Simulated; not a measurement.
What tensor shear ε_xy = +1.14 % does to KCl

The reference is KCl in the rock salt structure (space group Fm-3m, No. 225; a = 6.381 Å). Axes: x, y, z lie along the cube axes.

One thing is altered: tensor shear ε_xy = +1.14 % (engineering shear γ = 0.0228), atoms relaxed at fixed cell.

Calculations: PBE/PAW, no SOC. k-mesh 9×9×9 (Γ-centred); smearing 0.05 eV (Fermi–Dirac).

The volume per atom remains 32.48 Å³ and the energy increases by 0.3 meV/atom. The pressure (mean of the normal stresses, compression positive) remains 0.00 GPa and the band gap falls by 0.023 eV (5.05 eV → 5.02 eV). The gap character is still direct at Γ and the electron mass is still 0.45 mₑ (at Γ). The valence-band top at Γ (three highest levels, from the VBM) changes from 0.00, 0.00, 0.00 eV to 0.00, -0.02, -0.04 eV and the stress (xx, yy, zz, yz, xz, xy; compression positive) is (0.00, 0.00, 0.00, 0.00, 0.00, -0.15) GPa.

Final structure:

```
CELL_PARAMETERS angstrom
      0.03637     3.19072     3.19072
      3.19072     0.03637     3.19072
      3.22709     3.22709     0.00000
ATOMIC_POSITIONS crystal
  K  0.00000 0.00000 0.00000
  Cl 0.50000 0.50000 0.50000
```

The cells carry an imposed strain or load. Masses are band curvatures over ±0.01 Å⁻¹ around the edge. Stability against distortions was not tested. Labels are those of the standard path for the cell's own space group.
